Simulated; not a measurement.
A constructed model of the (100) surface of bcc Fe, ferromagnetic, a layer of Cr in place of the second plane, its moments started against the iron's (bottom of the slab: a bare face, its two planes held)

Method: PBE (plane waves to 420 eV, PAW).

Set-up: 6 atoms, 7.2 Å thick at the start (thin: gaps and levels are the slab's own); mesh 13x13x1; 0.1 eV smearing; dipole correction on; 2 atoms held, the rest relaxed; held to the start's symmetry, so lower structures may exist; spin-polarised, ending with the Cr moment still opposite to the iron's; orders that need a larger cell were not tried, no spin-orbit, no U. It is one candidate, not shown to be the stable structure of the face.

```
Quantity                                            Result
-----------------------------  ---------------------------
work function of the top face                      4.23 eV
energy released by relaxation                     0.038 eV
magnetic moment of the cell                       11.19 μB
cost                           very roughly 7 core-minutes
```
